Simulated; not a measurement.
Cell and atoms of amorphous Si45C27N24:

```xyz
96
Lattice="10.4423 -0.1819 0.1818 -0.1819 10.6264 -0.1223 0.1818 -0.1223 11.0018" Properties=species:S:1:pos:R:3 pbc="T T T"
Si     9.6040     7.4443     4.5564
Si     8.7900     8.9970     9.9710
Si     1.6651     6.1580     7.4876
Si     3.9182     3.9991     8.0880
Si     6.3880     1.3169     3.6753
Si     6.6180     3.6617     4.3428
Si     3.0277     1.2597     9.7498
Si     6.4005     5.7641     5.7025
Si     3.2393    10.3651     1.7893
Si     9.2060     2.5594     5.6536
Si     4.7745     5.7084     2.0656
Si     4.4393     8.2538     5.9066
Si     0.4647    10.4780     8.1100
Si     6.5340     0.5019     1.4147
Si     0.2408     4.6834     8.8006
Si     6.1070     8.1313     1.0844
Si     1.3221     4.5940     5.5931
Si     0.7795     3.4418     2.0801
Si     2.8711     1.3257     6.7375
Si     6.9196     3.9782     7.4749
Si     4.8636    10.2490     8.0711
Si     7.1135     1.9850    10.7027
Si     1.0889     6.0391     3.7289
Si     7.4965     4.9140     0.8307
Si     4.1790     9.3056    10.6291
Si     9.1391     7.4829     1.2301
Si     8.8815     0.0602     7.4324
Si     2.2934     8.2559     8.2114
Si     9.6353    10.2640     4.1446
Si     9.3255     5.7069     6.3566
Si     1.3199     8.7856    10.5267
Si     7.4129     6.1730     2.8194
Si     8.6354     6.7231     9.2406
Si     9.3212     1.9092     3.1061
Si     3.8941     3.6061     3.4259
Si     3.4434    10.0163     4.1296
Si     8.5150     2.3081     8.0155
Si     9.8866     3.1447    10.8187
Si     5.4846     3.6643    10.3214
Si     1.6525     1.8282     4.4355
Si     6.2898     6.3551     8.9581
Si     0.7728     6.0563     0.7580
Si     5.5111    -0.0185     5.5032
Si     2.5495     4.1099    10.3591
Si     1.5005     9.3116     5.4543
C      5.7583     6.7130    10.7601
C      2.1727     4.7431     8.6322
C      2.3531     2.5341     2.7716
C      1.1052     3.0216     0.2472
C      7.9552     8.8702     0.8098
C      5.6481     4.5816     8.7004
C      2.6096     1.5435     1.6300
C      8.9474     5.8651    10.9196
C      8.5157     9.6312     5.6013
C      2.5921     5.6504     0.5777
C      5.8367     3.9580     5.9996
C      2.2318     2.9968     5.7911
C      9.0908     0.0650     2.5785
C      8.0086    10.1828     1.5371
C      4.8795     7.5704     8.6579
C      5.5770     5.3051     0.4122
C      7.9081     2.4132     4.2489
C     10.2395     4.9900    10.7573
C      4.6591     7.5700    10.0146
C      5.0611     9.7510     1.1032
C      4.4507     3.7233     6.2612
C     10.3144     1.3921     4.6522
C      4.1444     8.4973     7.7546
C      7.6890     9.8543     8.6688
C      2.0054     1.7893     0.3998
C      3.5145     3.5640     5.2849
C      2.3699     0.3623     5.2273
N      3.7991     2.9436     9.6692
N      7.7068     5.4926     6.8698
N      1.1732     9.1564     7.1711
N      5.2909     6.9149     5.6135
N      0.2457     9.0469     4.2905
N      4.6001     0.7657     6.9298
N      0.0405     9.7986     9.7387
N      2.0155     1.0281     8.3086
N      8.3118     8.3714     5.6463
N      5.9235     7.0635     2.4945
N      2.9634     8.4677     4.9702
N      8.8486     7.1585     2.9433
N      3.1994     6.2658     1.5244
N     10.1163     5.9252     8.0288
N      0.3949     7.7728     0.6563
N      6.4186     9.8290     8.7246
N      4.2968     0.0956     9.6972
N      2.4504     9.5340     0.4447
N      7.1522     5.2793     4.2041
N     10.0034     4.1922     5.7388
N      0.5872     5.1791     2.3043
N      9.7908     3.0151     9.0229
N      8.1179     3.2363     0.5593
N      5.4479     2.8246     3.3580
```

The numbers are results of PBE, scalar-relativistic without spin-orbit coupling (plane waves to 420 eV, PAW), not measurements.

It comes from a melt-quench run on a machine-learned potential (CHGNet), relaxed afterwards by DFT. N atoms were pushed apart under 1.9 Å during the dynamics, to hinder bonds among them. The hot cell started wider than the set density and was brought back towards it in steps. It is the lowest in DFT energy of 8 quenches. It is a model cell: composition and starting density were chosen by hand, and all elements were melted together. No dispersion term was used. A short ab initio anneal came between quench and relaxation. Its density started from a set value of 2.52 and ended at 2.62 g/cm³. The simulated quench (nominally 400 K/ps over its main leg) is rapid and tends to freeze in more defects than a deposited or slowly cooled glass has. A cell of this size samples the disorder only roughly. Volume and shape were free in the relaxation. On a 2×2×2 Γ-centred mesh force components of up to 0.19 eV/Å stay, since the relaxation ran on the zone centre alone.

Neighbours within Si-Si 2.60 Å, Si-C 2.19 Å, Si-N 2.20 Å, C-C 1.78 Å, C-N 1.48 Å, N-N 1.70 Å count as bonded. Two cations that share two anions don't count as bonded, nor two that share one unless they lie closer than Si-Si 2.38 Å, Si-C 2.00 Å, C-C 1.63 Å.

Question: Give the coordination numbers, mean bond lengths and angles.

Answer: 
```
Item                                                    Value
-----------------------  ------------------------------------
Mean coordination of Si  3.98 (4 with 3, 38 with 4, 3 with 5)
Mean coordination of C            3.59 (11 with 3, 16 with 4)
Mean coordination of N   2.92 (4 with 2, 18 with 3, 2 with 4)
Mean Si-C bond           1.909 Å (spread 0.054 Å, 68 counted)
Mean Si-N bond           1.786 Å (spread 0.074 Å, 67 counted)
Mean Si-Si bond          2.434 Å (spread 0.085 Å, 22 counted)
Mean C-C bond            1.485 Å (spread 0.089 Å, 13 counted)
Bond angle at Si                    mean 107.6°, spread 15.3°
Bond angle at C                     mean 111.8°, spread 16.3°
Bond angle at N                     mean 115.2°, spread 16.6°
```
